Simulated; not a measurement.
A structure of (SrTiO3)6/(SrZrO3)2 cubic perovskite (001) superlattice on SrTiO3 (SrZrO3 held in this type, which need not be the stable form; untilted and non-polar, as the cell's symmetry holds it, where a distortion can lie lower) off equilibrium:

```xyz
40
Lattice="3.9365 0.0000 0.0000 0.0000 3.9365 0.0000 0.0000 0.0000 32.2731" Properties=species:S:1:pos:R:3 pbc="T T T"
Sr     0.0000     0.0000     0.0000
O      1.9682     1.9682     0.0000
Ti     1.9682     1.9682     1.9682
O      1.9682     0.0000     1.9682
O      0.0000     1.9682     1.9682
Sr     0.0000     0.0000     3.9365
O      1.9682     1.9682     3.9365
Ti     1.9682     1.9682     5.9047
O      1.9682     0.0000     5.9047
O      0.0000     1.9682     5.9047
Sr     0.0000     0.0000     7.8730
O      1.9682     1.9682     7.8730
Ti     1.9682     1.9682     9.8412
O      1.9682     0.0000     9.8412
O      0.0000     1.9682     9.8412
Sr     0.0000     0.0000    11.8094
O      1.9682     1.9682    11.8094
Ti     1.9682     1.9682    13.7777
O      1.9682     0.0000    13.7777
O      0.0000     1.9682    13.7777
Sr     0.0000     0.0000    15.7459
O      1.9682     1.9682    15.7459
Ti     1.9682     1.9682    17.7141
O      1.9682     0.0000    17.7141
O      0.0000     1.9682    17.7141
Sr     0.0000     0.0000    19.6824
O      1.9682     1.9682    19.6824
Ti     1.9682     1.9682    21.6506
O      1.9682     0.0000    21.6506
O      0.0000     1.9682    21.6506
Sr     0.0000     0.0000    23.6188
O      1.9682     1.9682    23.6188
Zr     1.9682     1.9682    25.7824
O      1.9682     0.0000    25.7824
O      0.0000     1.9682    25.7824
Sr     0.0000     0.0000    27.9460
O      1.9682     1.9682    27.9460
Zr     1.9682     1.9682    30.1095
O      1.9682     0.0000    30.1095
O      0.0000     1.9682    30.1095
```

Calculation: PBE (plane waves to 420 eV, PAW). Scalar-relativistic, without spin–orbit coupling; the runs are not spin-polarised. Its k-point mesh 6×6×1, Fermi–Dirac width 0.01 eV.

Task: What forces act on the atoms (eV/Å, in the order given), and what is the pressure?

Result: 
```csv
atom,Fx,Fy,Fz
Sr1,0.000,0.000,0.205
O2,0.000,0.000,-0.084
Ti3,0.000,0.000,-0.162
O4,0.000,0.000,-0.022
O5,0.000,0.000,-0.022
Sr6,0.000,0.000,0.025
O7,0.000,0.000,0.035
Ti8,0.000,0.000,-0.002
O9,0.000,0.000,-0.002
O10,0.000,0.000,-0.002
Sr11,0.000,0.000,0.002
O12,0.000,0.000,0.003
Ti13,0.000,0.000,0.000
O14,0.000,0.000,0.000
O15,0.000,0.000,0.000
Sr16,0.000,0.000,0.000
O17,0.000,0.000,0.000
Ti18,0.000,0.000,0.000
O19,0.000,0.000,0.000
O20,0.000,0.000,0.000
Sr21,0.000,0.000,-0.002
O22,0.000,0.000,-0.003
Ti23,0.000,0.000,0.002
O24,0.000,0.000,0.002
O25,0.000,0.000,0.002
Sr26,0.000,0.000,-0.025
O27,0.000,0.000,-0.035
Ti28,0.000,0.000,0.162
O29,0.000,0.000,0.022
O30,0.000,0.000,0.022
Sr31,0.000,0.000,-0.205
O32,0.000,0.000,0.084
Zr33,0.000,0.000,0.120
O34,0.000,0.000,0.016
O35,0.000,0.000,0.016
Sr36,0.000,0.000,0.000
O37,0.000,0.000,0.000
Zr38,0.000,0.000,-0.120
O39,0.000,0.000,-0.016
O40,0.000,0.000,-0.016
```

Pressure: 4.64 GPa.
